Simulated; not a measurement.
The slab is C(111) 1x1 surface, 12 top atoms, 3 bilayers, bottom bilayer H-capped and fixed, every top atom capped by H; cell 7.5 x 8.7 Å; about 5 Å thick over the host's atoms, 36 atoms held. Method: PBE-D3(BJ) (plane waves to 420 eV, PAW). k mesh 2 x 1 x 1. Some slab states were started with spin and the others were run without it. A thicker slab, a larger cell or a denser mesh can move such energies by a tenth of an eV or more. Energies are static: no zero-point or thermal part. Each state was relaxed from one prepared geometry.

One F a cell is brought to C(111):H. Relaxed result near the molecule:

```
atom    x (Å)  y (Å)  z (Å)
-----  ------  -----  -----
H(14)   0.000  8.718  7.823
C(17)   1.257  6.532  6.611
H(30)  -0.009  4.347  7.824
H(31)   1.258  6.527  8.360
H(46)   2.515  8.718  7.823
H(62)   2.523  4.347  7.824
H(63)   3.781  6.528  7.824
H(95)  -1.266  6.527  7.823
F(a0)   1.260  6.523  9.341
```

Problem. What is the energy change on arrival against the free F and the slab before, and how much of it is dispersion?

Solution. -2.28 eV (negative: energy is released); the D3 term gives -0.07 eV of it, the free F being spin-polarised. New bond: H(31)-F(a0) 0.98 Å. F has pulled H(31) off C(17) without being held at a barrier, so this is the energy of forming HF, still close above the bare carbon, and not of F adsorbing on an intact H-capped surface.
